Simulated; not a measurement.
## (GaP)1/(GaAs)5 wurtzite (11-20) superlattice on GaP (GaP and GaAs held in this type, which need not be the stable form)

A (11-20) superlattice of 1 layers of GaP and 5 of GaAs (both in the wurtzite type), in-plane lattice that of GaP; the cell holds Ga12P2As10 (GaP and GaAs held in this type, which need not be the stable form).

These are PBE (plane waves to 420 eV, PAW) values and carry that method's errors. Spin–orbit coupling is left out; PBE gaps are too small against experiment. Its k-point mesh 5×5×3, Fermi–Dirac width 0.01 eV.

The period comes out as 12.33 Å and the in-plane lattice vector is 6.722 Å. The strain of bulk GaAs held on this lattice, in plane and along the normal is -4.14 and -4.17 %, then +2.85 %. The PBE gap of the superlattice over the mesh and listed points off it is 0.39 eV.

```xyz
24
Lattice="6.7224 0.0000 0.0000 0.0000 6.3958 0.0000 0.0000 0.0000 12.3329" Properties=species:S:1:pos:R:3 pbc="T T T"
Ga    -0.0823     0.0609     0.0000
P      0.0334     2.4164     0.0000
Ga     4.5639     3.2588     0.0000
P      4.4482     5.6143     0.0000
Ga     3.3637    -0.0243     1.9745
As     3.4292     2.4123     2.0105
Ga     1.1179     3.1736     1.9745
As     1.0524     5.6101     2.0105
Ga    -0.0144    -0.0179     4.0895
As     0.0750     2.4101     4.0783
Ga     4.4960     3.1800     4.0895
As     4.4066     5.6080     4.0783
Ga     3.3425    -0.0169     6.1665
As     3.4364     2.4078     6.1665
Ga     1.1392     3.1810     6.1665
As     1.0452     5.6057     6.1665
Ga    -0.0144    -0.0179     8.2434
As     0.0750     2.4101     8.2546
Ga     4.4960     3.1800     8.2434
As     4.4066     5.6080     8.2546
Ga     3.3637    -0.0243    10.3585
As     3.4292     2.4123    10.3224
Ga     1.1179     3.1736    10.3585
As     1.0524     5.6101    10.3224
```
